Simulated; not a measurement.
Band offsets of MgSe less InP at a (10-10) junction, both in the wurtzite type (InP and MgSe held in this type, which need not be the stable form) on the lattice of MgSe, plain interfaces, from a 4/4 superlattice relaxed at PBE. Every level ran on that geometry; hybrids on coarser meshes.

Levels used, each named beside its values: PBE (plane waves to 420 eV, PAW); r2SCAN (plane waves to 500 eV, PAW); HSE06 (plane waves to 420 eV, PAW). Geometries and values that name no level are of the first. Scalar-relativistic, without spin–orbit coupling; PBE gaps are too small against experiment. Its k-point mesh 6×4×1, Fermi–Dirac width 0.01 eV. HSE06 ran on meshes of its own (5×3×3, 4×3×1); its edges and gaps are taken over the mesh and over extra points off it, mostly where PBE has its edges.

| level | valence offset (eV) | conduction offset (eV) | alignment |
|---|---|---|---|
| PBE | -1.20 | – | – |
| r2SCAN | -1.32 | +1.01 | type I |
| HSE06 | ___ | ___ | – |

Problem. Fill in the missing entries.

Solution. 
- HSE06, valence offset (eV): -1.42
- HSE06, conduction offset (eV): +0.88

Against the last row, PBE's valence offset differs by +0.22 eV (PBE less that row).
